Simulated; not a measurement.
The work function (top / bottom face where they differ) in a series of structures.

Cell A: a slab of Ru (hcp, P6₃/mmc) cut along (0001), 30 atoms, hexagonal cell of 5.44 Å (25.7 Å²), symmetry P-6m2 within 0.02 Å, 14.9 Å thick under 17 Å of vacuum, in-plane vectors held at the crystal's; planes from bottom to top: N | Ru4 × 7 | N; added, foreign or displaced atoms, above the top plane and below the bottom plane: two times N bound to 3 Ru at 1.93 Å; spin state with PBE: run without spin, k-point mesh 10×10×1.
```xyz
30
Lattice="5.4439 0.0000 0.0000 2.7219 4.7145 0.0000 0.0000 0.0000 31.6405" Properties=species:S:1:pos:R:3 pbc="T T T"
Ru     0.0000     0.0000     9.4688
Ru     2.7219    -0.0679     9.3808
Ru     1.3022     2.3912     9.3808
Ru     4.1417     2.3912     9.3808
Ru     5.4439     1.5865    11.4896
Ru     2.7219     1.5715    11.5515
Ru     6.7919     3.9213    11.4896
Ru     4.0958     3.9213    11.4896
Ru     0.0000     0.0000    13.7137
Ru     2.7219    -0.0042    13.6628
Ru     1.3573     2.3594    13.6628
Ru     4.0865     2.3594    13.6628
Ru     5.4439     1.5836    15.8203
Ru     2.7219     1.5715    15.8203
Ru     6.7944     3.9227    15.8203
Ru     4.0934     3.9227    15.8203
Ru     0.0000     0.0000    17.9268
Ru     2.7219    -0.0042    17.9777
Ru     1.3573     2.3594    17.9777
Ru     4.0865     2.3594    17.9777
Ru     5.4439     1.5865    20.1510
Ru     2.7219     1.5715    20.0890
Ru     6.7919     3.9213    20.1510
Ru     4.0958     3.9213    20.1510
Ru     0.0000     0.0000    22.1717
Ru     2.7219    -0.0679    22.2597
Ru     1.3022     2.3912    22.2597
Ru     4.1417     2.3912    22.2597
N      2.7219     1.5715    23.2812
N      2.7219     1.5715     8.3593
```

Cell B: a slab of Ru (hcp, P6₃/mmc) cut along (0001), 16 atoms, oblique cell of 5.44 × 2.72 Å (12.8 Å²), symmetry Pmm2 within 0.02 Å, 15.1 Å thick under 17 Å of vacuum, in-plane vectors held at the crystal's; planes from bottom to top: N | Ru2 × 7 | N; added, foreign or displaced atoms, above the top plane and below the bottom plane: two times N bound to 3 Ru at 1.90–1.94 Å; spin state with PBE: run without spin, k-point mesh 10×20×1.
```
CELL_PARAMETERS angstrom
      5.44387     0.00000     0.00000
      1.36097     2.35727     0.00000
      0.00000     0.00000    31.64051
ATOMIC_POSITIONS crystal
  Ru 0.99177 0.00823 0.29699
  Ru 0.50722 0.99278 0.29504
  Ru 0.83573 0.66427 0.36373
  Ru 0.34001 0.65999 0.36378
  Ru 0.00166 0.99834 0.43330
  Ru 0.50422 0.99578 0.43168
  Ru 0.83484 0.66516 0.50000
  Ru 0.33807 0.66193 0.50000
  Ru 0.00166 0.99834 0.56670
  Ru 0.50422 0.99578 0.56832
  Ru 0.83573 0.66427 0.63627
  Ru 0.34001 0.65999 0.63622
  Ru 0.99177 0.00823 0.70301
  Ru 0.50722 0.99278 0.70496
  N  0.31627 0.68373 0.73838
  N  0.31627 0.68373 0.26162
```

Cell C: a slab of Ru (hcp, P6₃/mmc) cut along (0001), 9 atoms, hexagonal cell of 2.72 Å (6.4 Å²), symmetry P-6m2 within 0.02 Å, 15.4 Å thick under 16 Å of vacuum, in-plane vectors held at the crystal's; planes from bottom to top: N | Ru × 7 | N; added, foreign or displaced atoms, above the top plane and below the bottom plane: two times N bound to 3 Ru at 1.96 Å; spin state with PBE: run without spin, k-point mesh 20×20×1.
```
CELL_PARAMETERS angstrom
      2.72194     0.00000     0.00000
      1.36097     2.35727     0.00000
      0.00000     0.00000    31.64051
ATOMIC_POSITIONS crystal
  Ru 0.00000 0.00000 0.29365
  Ru 0.66667 0.66667 0.36416
  Ru 0.00000 0.00000 0.43281
  Ru 0.66667 0.66667 0.50000
  Ru 0.00000 0.00000 0.56719
  Ru 0.66667 0.66667 0.63584
  Ru 0.00000 0.00000 0.70635
  N  0.66667 0.66667 0.74362
  N  0.66667 0.66667 0.25638
```

Plane-wave PAW calculations with the program, its default PAW set, cutoff 420 eV, 500 eV for r2SCAN. The structures are at rest with PBE, within the held lattices; other levels are single points on them. Neutral cells; Fermi-Dirac smearing of at most 0.10 eV in the solids, energies taken to zero width. The lattices are those relaxed with PBE, so at other levels the solids can be strained, which adds to the spread. Larger cells are relaxed from a start prepared with the learned potential CHGNet till forces fall under 0.03 eV/Å, which some starts already meet. No structure search was made; lower ones may exist. No Hubbard U is applied. Values are for these cell sizes. Spin-orbit coupling is left out. A dispersion term ran beside these levels; it doesn't touch the electrons. Vacuum level less Fermi level; the slabs are metallic.

Problem. Predict the work function (top / bottom face where they differ) (eV) of each cell with r2SCAN.

Solution. 
```tsv
system	r2SCAN
A	5.34
B	6.00
C	7.20
```

With r2SCAN the top face's value is lowest for A and highest for C.

Problem. How do the other levels compare?

Solution. 
```
system   PBE
------  ----
A       5.30
B       5.89
C       6.98
```

With PBE the top face's value is lowest for A and highest for C.
